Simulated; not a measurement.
Input and output of a self-consistent single point for SrBi3 (Pm-3m, 4 atoms in the cell) (unnamed code)

Method of the run: PBEsol, PAW files made with PBE (plane waves; the unnamed code).

The input file:

Unnamed-code input:
```yaml
crystal:
  lattice:
    - [5.049694, 0.000000, 0.000000]
    - [0.000000, 5.049694, 0.000000]
    - [0.000000, 0.000000, 5.049694]
  atoms:
    - { symbol: Sr, position_ang: [0.000000, 0.000000, 0.000000] }
    - { symbol: Bi, position_ang: [2.524847, 2.524847, 0.000000] }
    - { symbol: Bi, position_ang: [0.000000, 2.524847, 2.524847] }
    - { symbol: Bi, position_ang: [2.524847, 0.000000, 2.524847] }
kpoints:
  mp_grid: { grid: [5, 5, 5] }
hamiltonian:
  xc: pbesol
  pseudopotentials: { paw: { folder: ./paw }, kind: paw }
scf:
  occupations: { method: gaussian, width: 0.0073 Ry }
output:
  forces: true
  eigenvalues: true
  stress: true
```

Output (repeated stretches shortened):

```
WARN basis.ecutwfc = 420 eV, the default
WARN dft: RAYON_NUM_THREADS=1 ignored (pool sized by the plan → 1); use --threads N
Pseudopotentials: kind: paw
Pseudopotential: Sr, paw, valence charge 10
Pseudopotential: Bi, paw, valence charge 15
Crystal: 4 atoms, lattice volume = 128.764 Å³
Basis set: ecut = 420 eV, 2517 PW (Γ), exchange–correlation on 72×72×72 points (8 copies of the dense FFT grid, shifted against one another)
Bands: 33, of which v1, the nominal top of the filled ones, is band 28 counted from 1 (27 counted from 0)
Symmetry: 48 space group operations
Space group: Pm-3m (ITA 221), of the structure as read, at distance tolerance 5.0e-5 Å
k-points: 10 of 125
PAW frozen core: Sr, regenerated for the run's functional, and the local potential with it
PAW frozen core: Bi, regenerated for the run's functional, and the local potential with it
Initial density: superposition of atomic densities (chi_scale 0.1, normalization cell, long waves kept (reshape's long-wave potential 0.00 eV rms))
Initial wavefunctions: pseudopotential atomic-orbital guess
Eigensolver: davidson
Functional: x = pbesol(κ = 0.804, μ = 0.12345679012345678), c = pbesol(β = 0.046)
SCF iter   1: F=—  HF=-40229.121464 eV  |F-HF|=—  |Δ(HF+E_count)|=         —  Δρ=3.17e-2  dr2=4.76e0  ethr=3.10e-3  ⟨swp⟩=9.0  Hψ=1686  notcnv=0
all-band conjugate gradients solve this SCF's bands
preconditioner: auto → Kerker (q_TF=auto, 2.368 Å⁻¹)
SCF iter   2: F=—  HF=-40228.175760 eV  |F-HF|=—  |Δ(HF+E_count)|=   9.46e-1  Δρ=1.86e-2  dr2=1.80e0  ethr=3.10e-3  ⟨swp⟩=3.2  Hψ=504  notcnv=0  defer=8
SCF iter   3: F=—  HF=-40227.607715 eV  |F-HF|=—  |Δ(HF+E_count)|=   5.68e-1  Δρ=3.98e-3  dr2=5.82e-2  ethr=3.10e-3  ⟨swp⟩=3.7  Hψ=598  notcnv=0  defer=8
SCF iter   4: F=—  HF=-40227.592000 eV  |F-HF|=—  |Δ(HF+E_count)|=   1.57e-2  Δρ=1.29e-3  dr2=2.62e-3  ethr=1.06e-4  ⟨swp⟩=2.8  Hψ=496  notcnv=0  defer=7
SCF iter   5: F=—  HF=-40227.591923 eV  |F-HF|=—  |Δ(HF+E_count)|=   7.77e-5  Δρ=3.01e-4  dr2=1.88e-4  ethr=4.77e-6  ⟨swp⟩=2.2  Hψ=461  notcnv=0  defer=7
SCF iter   6: F=—  HF=-40227.591925 eV  |F-HF|=—  |Δ(HF+E_count)|=   2.12e-6  Δρ=5.58e-5  dr2=1.05e-5  ethr=3.42e-7  ⟨swp⟩=2.0  Hψ=435  notcnv=0  defer=7
SCF iter   7: F=—  HF=-40227.591955 eV  |F-HF|=—  |Δ(HF+E_count)|=   2.99e-5  Δρ=1.55e-5  dr2=3.91e-7  ethr=1.91e-8  ⟨swp⟩=2.2  Hψ=572  notcnv=0  defer=8
SCF iter   8: F=-40227.591955 eV  HF=-40227.591955 eV  |F-HF|=2.69e-8  |Δ(HF+E_count)|=   2.44e-8  Δρ=4.08e-6  dr2=4.91e-8  ethr=1.82e-10  ⟨swp⟩=11.4  Hψ=1732  notcnv=0
SCF 1 converged in 8 iterations: F = -40227.591955 eV  dr2 = 4.91e-8
SCF converged after 8 iterations
Free energy (F): -40227.591955 eV
Harris-Foulkes:  -40227.591955 eV  (|F-HF|=2.69e-8)
Internal energy: -40227.575760 eV  (E = F + TS)
E sigma→0 (E₀):  -40227.583857 eV
Entropy (-TS):   -0.016195 eV (-4.049 meV/atom)
Fermi energy:    10.520215 eV
--- Per-component energies (eV) ---
  E_band       = -360.908637
  E_kinetic    = 995.596649
  E_local      = -4438.352788  (includes V_loc(G=0)·N_el)
  E_nonlocal   = 1464.100965
  E_hartree    = 1548.275677
  E_xc         = -625.131863
  E_vxc        = -548.474453  (∫ρ·V_xc dr)
  E_paw        = -34168.532532  (= ΣΔE_a)
  E_vpaw       = -930.325648  (= ΣTr[D̂ρ^β])
  E_aug_tail   = 0.000606  (compensation charges beyond the density's cutoff)
  E_ewald      = -5003.936206
  E_core_change = 0.403731  (= ΣΔE_core)
  E_smearing   = -0.016195  (= −TS)
  E_closure    = 0.000000  (closes the sum)
  Σ components = -40227.591955   (vs F -40227.591955, Δ=0.00e0)
--- Forces (eV/Å), atoms counted from 1 ---
  atom   1  Sr    -0.00000000     0.00000000    -0.00000000
   [... zero for the other atoms too ...]
  max |Σ_I F_I| component: 5.09e-28 eV/Å
--- Stress (GPa, compression-positive) ---
       -1.739498      -0.000000       0.000000
       -0.000000      -1.739498       0.000000
        0.000000       0.000000      -1.739498
  P = ⅓ Tr σ = -1.7395 GPa (-17.395 kbar)
  The stress holds the Pulay correction. Without it, at fixed plane waves, as pw.x and ABINIT print it: P = -1.7495 GPa
--- Band table (eV; the first three rows and the last of 10) ---
  k-point 0: bands = ["-24.9976", "-12.1169", "-12.1169", "-12.1169", "-12.1104", "-12.0250", "-12.0250", "-12.0022", "-12.0022", "-12.0022", "-12.0022", "-12.0022", "-11.9281", "-11.9281", "-11.9281", "-11.9193", "-7.0667", "-7.0667", "-7.0667", [...]
  k-point 1: bands = ["-24.9973", "-12.1150", "-12.1016", "-12.1001", "-12.1001", "-12.0246", "-12.0161", "-12.0103", "-12.0041", "-12.0034", "-12.0034", "-12.0019", "-11.9462", "-11.9462", "-11.9281", "-11.9276", "-7.0839", "-7.0622", "-7.0622", [...]
  k-point 2: bands = ["-24.9969", "-12.1118", "-12.0819", "-12.0562", "-12.0562", "-12.0318", "-12.0210", "-12.0091", "-12.0091", "-12.0073", "-12.0028", "-11.9942", "-11.9884", "-11.9884", "-11.9470", "-11.9281", "-7.1111", "-7.0548", "-7.0548", [...]
  k-point 9: bands = ["-24.9961", "-12.0794", "-12.0687", "-12.0687", "-12.0531", "-12.0531", "-12.0468", "-12.0424", "-12.0156", "-12.0039", "-12.0039", "-11.9892", "-11.9892", "-11.9398", "-11.9398", "-11.9285", "-7.0877", "-7.0874", "-7.0874", [...]
```

The run converged in 8 iterations.

The starting cell comes from a database of computed structures (which also holds hypothetical and non-ambient phases and stackings), without a prior relaxation at this level. Its lattice was rescaled by a random factor within 2.5 % of one. Spin-orbit coupling is off. The unnamed code's pressure includes its estimate of the finite-basis (Pulay) stress.
